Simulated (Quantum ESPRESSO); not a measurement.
Worked example: self-consistent single point of a sheet of PtSe₂ (3 atoms in the cell) in Quantum ESPRESSO.

Method of the run: PBE, SSSP 1.1.2 efficiency (PBE) pseudopotentials (plane waves; Quantum ESPRESSO).

The change in words: atoms moved at random. Reference geometry:
```
PtSe2
1.0
    3.61926     0.00000     0.00000
   -1.80963     3.13437     0.00000
    0.00000     0.00000    16.98204
Pt Se
1 2
Direct
  0.00000   0.00000   0.50000
  0.33333   0.66667   0.58780
  0.66667   0.33333   0.41220
```

Reference input (self-consistent single point, DFT, PBE, plane waves, SSSP 1.1.2 efficiency (PBE) pseudopotentials): ecutwfc = 40 Ry; ecutrho = 320 Ry; occupations = smearing; smearing = gauss; degauss = 0.0099958 Ry; potentials = {Pt: pt_pbe_v1.4.uspp.F.UPF, Se: Se_pbe_v1.uspp.F.UPF}; K_POINTS = automatic 9 9 1 0 0 0; conv_thr = 1e-10 Ry; mixing_beta = 0.3. This run's input differs from it in these lines:

```diff
@@ -26,5 +26,5 @@
 ATOMIC_POSITIONS crystal
-Pt    0.0000000000    0.0000000000    0.5000000000
-Se    0.3333333333    0.6666666667    0.5878000000
-Se    0.6666666667    0.3333333333    0.4122000000
+Pt   -0.0062950000   -0.0200800000    0.5020620000
+Se    0.3357480000    0.6731800000    0.5836330000
+Se    0.6705470000    0.3469000000    0.4143050000
 K_POINTS automatic
@@ -32,4 +32,4 @@
 CELL_PARAMETERS angstrom
-   3.6192562085     0.0000000000     0.0000000000
-  -1.8096281043     3.1343678194     0.0000000000
+   3.6192560000     0.0000000000     0.0000000000
+  -1.8096280000     3.1343680000     0.0000000000
    0.0000000000     0.0000000000    16.9820380000
```

Log, with long lists cut:

```
     Self-consistent Calculation

     iteration #  1     ecut=    40.00 Ry     beta= 0.30

     negative rho (up, down):  1.787E-01 0.000E+00

     total energy              =    -297.47507319 Ry
     estimated scf accuracy    <       1.93450653 Ry

     iteration #  2     ecut=    40.00 Ry     beta= 0.30

     negative rho (up, down):  1.787E-01 0.000E+00

     total energy              =    -297.89381649 Ry
     estimated scf accuracy    <       0.60107381 Ry

     iteration #  3     ecut=    40.00 Ry     beta= 0.30

     negative rho (up, down):  1.780E-01 0.000E+00

     total energy              =    -297.95448965 Ry
     estimated scf accuracy    <       0.13494638 Ry

   [... 10 blocks of this kind left out ...]

     iteration # 14     ecut=    40.00 Ry     beta= 0.30

     negative rho (up, down):  1.751E-01 0.000E+00

     total energy              =    -297.97069091 Ry
     estimated scf accuracy    <          2.8E-10 Ry

     iteration # 15     ecut=    40.00 Ry     beta= 0.30

     negative rho (up, down):  1.751E-01 0.000E+00
     End of self-consistent calculation

     the Fermi energy is     0.1849 ev

!    total energy              =    -297.97069092 Ry
     estimated scf accuracy    <          1.4E-12 Ry
     smearing contrib. (-TS)   =      -0.00000001 Ry
     internal energy E=F+TS    =    -297.97069091 Ry

     convergence has been achieved in  15 iterations

     negative rho (up, down):  1.751E-01 0.000E+00

     Forces acting on atoms (cartesian axes, Ry/au):

     atom    1 type  1   force =    -0.01132349    0.05434839   -0.02822045
     atom    2 type  2   force =     0.00604588   -0.02507395   -0.00682929
     atom    3 type  2   force =     0.00527761   -0.02927444    0.03504974

     Total force =     0.081875     Total SCF correction =     0.000005

     negative rho (up, down):  1.751E-01 0.000E+00
          total   stress  (Ry/bohr**3)                   (kbar)     P=        1.60
   0.00006208  -0.00000036   0.00000073            9.13       -0.05        0.11
  -0.00000036   0.00006700   0.00001288           -0.05        9.86        1.90
   0.00000073   0.00001288  -0.00009641            0.11        1.90      -14.18

   JOB DONE.
```

The run converged in 15 iterations. Against the reference run the free energy falls by 2.8 meV/atom, the largest force goes from 1.173 to 1.601 eV/Å and the gap on the mesh goes from 0.830 to 0.913 eV.

The starting cell was generated: these elements placed on a structure prototype, without a prior relaxation; it need not be a known phase or ordering of this composition. Its lattice was rescaled in the plane by a random factor within 2.5 % of one. For this run, on top of that: atoms moved at random. Spin-orbit coupling is off. Forces in this geometry exceed 1 eV/Å.

Cost on one core of a shared machine: roughly 2 min.
